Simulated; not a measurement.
Starting geometry of a relaxation of a model of amorphous Si₂₀O₃₂C₆H₁₆, as a machine-learned potential (CHGNet) left it. It is a model cell: composition and starting density were chosen by hand, and all elements were melted together.

```yaml
crystal:
  lattice:
    - [10.23396, 0.00000, 0.00000]
    - [0.00000, 10.23396, 0.00000]
    - [0.00000, 0.00000, 10.23396]
  atoms:
    - { symbol: Si, position: [0.11385, 0.67487, 0.49148] }
    - { symbol: Si, position: [0.28485, 0.83382, 0.66506] }
    - { symbol: Si, position: [0.49891, 0.13058, 0.51295] }
    - { symbol: Si, position: [0.33916, 0.20999, 0.76850] }
    - { symbol: Si, position: [0.11244, 0.23282, 0.31625] }
    - { symbol: Si, position: [0.49841, 0.59496, 0.22639] }
    - { symbol: Si, position: [0.87748, 0.82868, 0.59226] }
    - { symbol: Si, position: [0.59274, 0.56181, 0.62712] }
    - { symbol: Si, position: [0.23291, 0.45064, 0.90625] }
    - { symbol: Si, position: [0.73633, 0.10967, 0.54775] }
    - { symbol: Si, position: [0.68171, 0.25877, 0.03407] }
    - { symbol: Si, position: [0.35666, 0.07777, 0.34255] }
    - { symbol: Si, position: [0.54073, 0.84368, 0.07866] }
    - { symbol: Si, position: [0.94569, 0.78134, 0.89072] }
    - { symbol: Si, position: [0.80713, 0.50279, 0.17168] }
    - { symbol: Si, position: [0.75906, 0.34029, 0.76010] }
    - { symbol: Si, position: [0.40992, 0.11343, 0.12316] }
    - { symbol: Si, position: [0.76463, 0.98858, 0.97346] }
    - { symbol: Si, position: [0.43365, 0.66340, 0.86809] }
    - { symbol: Si, position: [0.98760, 0.45019, 0.91782] }
    - { symbol: O, position: [0.66453, 0.32845, 0.88995] }
    - { symbol: O, position: [0.78727, 0.13924, 0.01798] }
    - { symbol: O, position: [0.54014, 0.75175, 0.94705] }
    - { symbol: O, position: [0.32874, 0.76026, 0.79927] }
    - { symbol: O, position: [0.84694, 0.66945, 0.96315] }
    - { symbol: O, position: [0.11414, 0.37120, 0.98359] }
    - { symbol: O, position: [0.74121, 0.35753, 0.14112] }
    - { symbol: O, position: [0.99971, 0.78796, 0.49837] }
    - { symbol: O, position: [0.39942, 0.20860, 0.61988] }
    - { symbol: O, position: [0.76086, 0.20417, 0.67946] }
    - { symbol: O, position: [0.15196, 0.91706, 0.69070] }
    - { symbol: O, position: [0.76403, 0.73751, 0.51173] }
    - { symbol: O, position: [0.16590, 0.36651, 0.39529] }
    - { symbol: O, position: [0.50212, 0.56863, 0.76177] }
    - { symbol: O, position: [0.10693, 0.53054, 0.81809] }
    - { symbol: O, position: [0.06634, 0.54030, 0.57331] }
    - { symbol: O, position: [0.51145, 0.75479, 0.20697] }
    - { symbol: O, position: [0.91073, 0.36058, 0.81148] }
    - { symbol: O, position: [0.25077, 0.72330, 0.55390] }
    - { symbol: O, position: [0.90823, 0.92251, 0.95289] }
    - { symbol: O, position: [0.20071, 0.11308, 0.38561] }
    - { symbol: O, position: [0.90162, 0.77241, 0.73801] }
    - { symbol: O, position: [0.46508, 0.57788, 0.38264] }
    - { symbol: O, position: [0.71415, 0.46118, 0.66873] }
    - { symbol: O, position: [0.10845, 0.68169, 0.21191] }
    - { symbol: O, position: [0.68767, 0.90670, 0.08748] }
    - { symbol: O, position: [0.83136, 0.97827, 0.58906] }
    - { symbol: O, position: [0.83174, 0.68663, 0.25962] }
    - { symbol: O, position: [0.18142, 0.16098, 0.75596] }
    - { symbol: O, position: [0.43437, 0.96153, 0.06554] }
    - { symbol: O, position: [0.54228, 0.20239, 0.08419] }
    - { symbol: O, position: [0.32025, 0.36557, 0.80801] }
    - { symbol: C, position: [0.33214, 0.57508, 0.99384] }
    - { symbol: C, position: [0.65218, 0.72324, 0.58259] }
    - { symbol: C, position: [0.50462, 0.48510, 0.48022] }
    - { symbol: C, position: [0.13036, 0.63529, 0.31809] }
    - { symbol: C, position: [0.88796, 0.55388, 0.01809] }
    - { symbol: C, position: [0.40775, 0.51042, 0.09775] }
    - { symbol: H, position: [0.12741, 0.19150, 0.82880] }
    - { symbol: H, position: [0.41788, 0.40338, 0.09528] }
    - { symbol: H, position: [0.65399, 0.55683, 0.20575] }
    - { symbol: H, position: [0.59672, 0.81589, 0.59372] }
    - { symbol: H, position: [0.08269, 0.75606, 0.91584] }
    - { symbol: H, position: [0.80111, 0.69423, 0.35184] }
    - { symbol: H, position: [0.26529, 0.65094, 0.03328] }
    - { symbol: H, position: [0.39675, 0.91331, 0.61552] }
    - { symbol: H, position: [0.41432, 0.44169, 0.51814] }
    - { symbol: H, position: [0.16467, 0.44602, 0.33835] }
    - { symbol: H, position: [0.09249, 0.45863, 0.52679] }
    - { symbol: H, position: [0.92547, 0.70955, 0.25698] }
    - { symbol: H, position: [0.68988, 0.98373, 0.84978] }
    - { symbol: H, position: [0.15917, 0.01012, 0.71986] }
    - { symbol: H, position: [0.56513, 0.40674, 0.43720] }
    - { symbol: H, position: [0.09338, 0.53398, 0.71653] }
```

All values below come from PBE, scalar-relativistic without spin-orbit coupling (plane waves to 420 eV, PAW). Sampling: the zone centre alone; Fermi-Dirac width 0.02 eV; no spin polarisation. The cell may change its shape at fixed volume.

Bonds are counted up to Si-Si 2.60 Å, Si-O 1.96 Å, Si-C 2.19 Å, Si-H 1.70 Å, O-O 1.58 Å, O-C 1.74 Å, O-H 1.24 Å, C-C 1.78 Å, C-H 1.32 Å, H-H 0.90 Å. Two cations that share two anions don't count as bonded, nor two that share one unless they lie closer than Si-Si 2.38 Å, Si-C 2.00 Å, C-C 1.63 Å.

Problem. What does the relaxation do?

Solution. The energy falls by 106 meV/atom in 82 steps, and the largest force component goes from 1.73 to 0.023 eV/Å. The run converged. Stress components of up to 1.1 GPa stay. Mean coordination at one set of cut-offs (for Si, bonds to Si, C and H count as well as those to O): Si 3.60 to 3.70, O 2.00 to 2.03, C 3.17 to 3.50, H 1.06 to 1.00. A later run seeded with moments lost them.

Problem. Which 6 atoms move most, and how (Å, apart from the cell's own change and a common shift)?

Solution. 
| atom | dx | dy | dz |
|---|---|---|---|
| H70 | -2.11 | -0.07 | -0.72 |
| H60 | -1.59 | 1.01 | 0.99 |
| H59 | 0.62 | -0.88 | 1.64 |
| C58 | -1.31 | 0.89 | 0.57 |
| H68 | -0.88 | -0.78 | -1.18 |
| O29 | 0.23 | -0.89 | 1.29 |
